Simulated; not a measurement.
Results of r²SCAN0 (plane waves, PAW) for MgSe (F-43m, No. 216, 2 atoms in the cell; start mp-13031; a measured phase of this formula has another space group).

Numerical settings: plane-wave cutoff 520 eV, 8×8×8 k mesh, Fermi–Dirac smearing 0.01 eV, scalar-relativistic PAW data made under PBE.

Cell (relaxed with PBEsol):

```yaml
crystal:
  lattice:
    - [0.00000, 2.96847, 2.96847]
    - [2.96847, 0.00000, 2.96847]
    - [2.96847, 2.96847, 0.00000]
  atoms:
    - { symbol: Mg, position: [0.00000, 0.00000, 0.00000] }
    - { symbol: Se, position: [0.25000, 0.25000, 0.25000] }
```

Q: Give the computed band gap.

A: 
* **band gap**: 4.69 eV (on the SCF k mesh) (direct)

Note: cell and atoms aren't relaxed at this level (pressure -0.2 GPa).

Spin–orbit coupling is not included.

The computed numbers hold no vibrational or temperature effects.

Computing time: very roughly 90 core-seconds.

A start named mp-… is a Materials Project structure, which need not be a measured phase.
